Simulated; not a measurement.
**Worked example: self-consistent single point of AlV₂C (P6_3/mmc, 8 atoms in the cell) in the unnamed code**

Computed with PBE, PAW files (plane waves; the unnamed code).

The input file:

Unnamed-code input:
```yaml
crystal:
  lattice:
    - [2.874895, 0.000000, 0.000000]
    - [-1.437447, 2.489732, 0.000000]
    - [0.000000, 0.000000, 13.047159]
  atoms:
    - { symbol: Al, position: [0.333333, 0.666667, 0.250000] }
    - { symbol: Al, position: [0.666667, 0.333333, 0.750000] }
    - { symbol: V, position: [0.333333, 0.666667, 0.586380] }
    - { symbol: V, position: [0.666667, 0.333333, 0.413620] }
    - { symbol: V, position: [0.666667, 0.333333, 0.086380] }
    - { symbol: V, position: [0.333333, 0.666667, 0.913620] }
    - { symbol: C, position: [0.000000, 0.000000, 0.000000] }
    - { symbol: C, position: [0.000000, 0.000000, 0.500000] }
basis:
  ecutwfc: 30.9 Ry
kpoints:
  mp_grid:
    grid: [11, 11, 2]
hamiltonian:
  xc: pbe
  pseudopotentials:
    paw: { folder: ./paw }
    kind: paw
scf:
  occupations:
    method: fermi_dirac
    width: 0.0073 Ry
output:
  forces: true
  eigenvalues: true
  stress: true
```

Output (repeated stretches shortened):

```
WARN the atoms were moved onto the symmetric positions of the space group found under crystal.symmetry.tolerance 1.0e-5 (fractional …
WARN dft: RAYON_NUM_THREADS=1 ignored (pool sized by the plan → 1); use --threads N
Pseudopotentials: kind: paw
Pseudopotential: Al, paw, valence charge 3
Pseudopotential: V, paw, valence charge 13
Pseudopotential: C, paw, valence charge 4
Crystal: 8 atoms, lattice volume = 93.388 Å³
Basis set: ecut = 420.4159175005146 eV, 1831 PW (Γ), exchange–correlation on 40×40×180 points (8 copies of the dense FFT grid, shifted against one another)
Bands: 41, of which v1, the nominal top of the filled ones, is band 33 counted from 1 (32 counted from 0)
Symmetry: 24 space group operations
Space group: P63/mmc (ITA 194), of the structure as read, at distance tolerance 4.5e-5 Å
k-points: 32 of 242
Initial density: superposition of atomic densities (chi_scale 0.1, normalization cell, long waves kept (reshape's long-wave potential 0.28 eV rms))
Initial wavefunctions: pseudopotential atomic-orbital guess
Eigensolver: davidson
Functional: x = pbe(κ = 0.804, μ = 0.2195149727645171), c = pbe(β = 0.06672455060314922)
SCF iter   1: F=—  HF=-13233.174806 eV  |F-HF|=—  |Δ(HF+E_count)|=         —  Δρ=9.73e-2  dr2=1.10e1  ethr=3.10e-3  ⟨swp⟩=6.0  Hψ=4529  notcnv=0
all-band conjugate gradients solve this SCF's bands
preconditioner: auto → Kerker (q_TF=auto, 2.575 Å⁻¹)
SCF iter   2: F=—  HF=-13230.938424 eV  |F-HF|=—  |Δ(HF+E_count)|=    2.24e0  Δρ=2.61e-2  dr2=9.83e-1  ethr=3.10e-3  ⟨swp⟩=3.0  Hψ=2917  notcnv=0
SCF iter   3: F=—  HF=-13230.859370 eV  |F-HF|=—  |Δ(HF+E_count)|=   7.91e-2  Δρ=1.43e-2  dr2=3.24e-1  ethr=1.49e-3  ⟨swp⟩=2.0  Hψ=1902  notcnv=0
SCF iter   4: F=—  HF=-13230.815204 eV  |F-HF|=—  |Δ(HF+E_count)|=   4.42e-2  Δρ=3.16e-3  dr2=3.14e-2  ethr=4.91e-4  ⟨swp⟩=2.1  Hψ=1956  notcnv=0
SCF iter   5: F=—  HF=-13230.808698 eV  |F-HF|=—  |Δ(HF+E_count)|=   6.51e-3  Δρ=1.31e-3  dr2=1.34e-3  ethr=4.76e-5  ⟨swp⟩=2.0  Hψ=1778  notcnv=0
SCF iter   6: F=—  HF=-13230.808561 eV  |F-HF|=—  |Δ(HF+E_count)|=   1.38e-4  Δρ=1.38e-4  dr2=3.14e-5  ethr=2.02e-6  ⟨swp⟩=2.0  Hψ=1825  notcnv=0
SCF iter   7: F=—  HF=-13230.808539 eV  |F-HF|=—  |Δ(HF+E_count)|=   2.17e-5  Δρ=5.71e-5  dr2=3.40e-6  ethr=4.76e-8  ⟨swp⟩=2.1  Hψ=1985  notcnv=0
SCF iter   8: F=—  HF=-13230.808538 eV  |F-HF|=—  |Δ(HF+E_count)|=   2.99e-7  Δρ=1.43e-5  dr2=1.84e-7  ethr=5.15e-9  ⟨swp⟩=2.2  Hψ=1873  notcnv=0
SCF iter   9: F=-13230.808538 eV  HF=-13230.808538 eV  |F-HF|=5.09e-10  |Δ(HF+E_count)|=   4.28e-8  Δρ=2.19e-6  dr2=3.51e-9  ethr=1.52e-10  ⟨swp⟩=5.4  Hψ=4632  notcnv=0
SCF 1 converged in 9 iterations: F = -13230.808538 eV  dr2 = 3.51e-9
SCF converged after 9 iterations
Free energy (F): -13230.808538 eV
Harris-Foulkes:  -13230.808538 eV  (|F-HF|=5.09e-10)
Internal energy: -13230.674532 eV  (E = F + TS)
E sigma→0 (E₀):  -13230.741535 eV
Entropy (-TS):   -0.134006 eV (-16.751 meV/atom)
Fermi energy:    14.162872 eV
--- Per-component energies (eV) ---
  E_band       = -639.512344
  E_kinetic    = 1409.579038
  E_local      = -6779.083761  (includes V_loc(G=0)·N_el)
  E_nonlocal   = 392.182905
  E_hartree    = 2987.818555
  E_xc         = -635.298530
  E_vxc        = -764.193124  (∫ρ·V_xc dr)
  E_paw        = -5641.755141  (= ΣΔE_a)
  E_vpaw       = -873.638370  (= ΣTr[D̂ρ^β])
  E_aug_tail   = 0.003653  (compensation charges beyond the density's cutoff)
  E_ewald      = -4964.121251
  E_smearing   = -0.134006  (= −TS)
  E_closure    = -0.000000  (closes the sum)
  Σ components = -13230.808538   (vs F -13230.808538, Δ=0.00e0)
--- Forces (eV/Å), atoms counted from 1 ---
  atom   1  Al    -0.00000000     0.00000000     0.00000000
  atom   2  Al     0.00000000    -0.00000000     0.00000000
  atom   3  V     -0.00000000    -0.00000000    -0.08246998
  atom   4  V      0.00000000     0.00000000     0.08246998
  atom   5  V     -0.00000000     0.00000000    -0.08246998
  atom   6  V     -0.00000000     0.00000000     0.08246998
  atom   7  C      0.00000000     0.00000000    -0.00000000
  atom   8  C      0.00000000    -0.00000000     0.00000000
  max |Σ_I F_I| component: 6.94e-17 eV/Å
--- Stress (GPa, compression-positive) ---
        5.187906       0.000000       0.000000
        0.000000       5.187906       0.000000
        0.000000       0.000000       4.449178
  P = ⅓ Tr σ = 4.9417 GPa (49.417 kbar)
  The stress holds the Pulay correction. Without it, at fixed plane waves, as pw.x and ABINIT print it: P = 4.6825 GPa
--- Band table (eV; the first three rows and the last of 32) ---
  k-point 0: bands = ["-50.1842", "-50.1842", "-50.1239", "-50.1238", "-24.2420", "-24.2396", "-23.8956", "-23.8929", "-23.8356", "-23.8356", "-23.8355", "-23.8355", "-23.7974", "-23.7974", "-23.7973", "-23.7973", "1.4657", "1.5614", "5.0388", [...]
  k-point 1: bands = ["-50.1842", "-50.1842", "-50.1239", "-50.1239", "-24.2408", "-24.2408", "-23.8942", "-23.8942", "-23.8356", "-23.8356", "-23.8356", "-23.8356", "-23.7974", "-23.7974", "-23.7974", "-23.7974", "1.5121", "1.5121", "5.3086", [...]
  k-point 2: bands = ["-50.1788", "-50.1788", "-50.1206", "-50.1205", "-24.2337", "-24.2313", "-23.9081", "-23.9059", "-23.8567", "-23.8562", "-23.8462", "-23.8462", "-23.8244", "-23.8242", "-23.8011", "-23.8010", "1.6048", "1.6911", "5.2335", [...]
  k-point 31: bands = ["-50.0958", "-50.0958", "-50.0895", "-50.0895", "-24.1886", "-24.1886", "-24.1541", "-24.1541", "-24.1094", "-24.1094", "-24.0239", "-24.0239", "-23.9286", "-23.9286", "-23.9126", "-23.9126", "3.5453", "3.5453", "8.7474", [...]
```

The run converged in 9 iterations.

The starting cell comes from a database of computed structures (which also holds hypothetical and non-ambient phases and stackings), without a prior relaxation at this level. Its lattice was rescaled by a random factor within 2.5 % of one. Spin polarisation is off. With a pressure of about 5 GPa the cell is away from its equilibrium volume at this level. The unnamed code's pressure includes its estimate of the finite-basis (Pulay) stress.
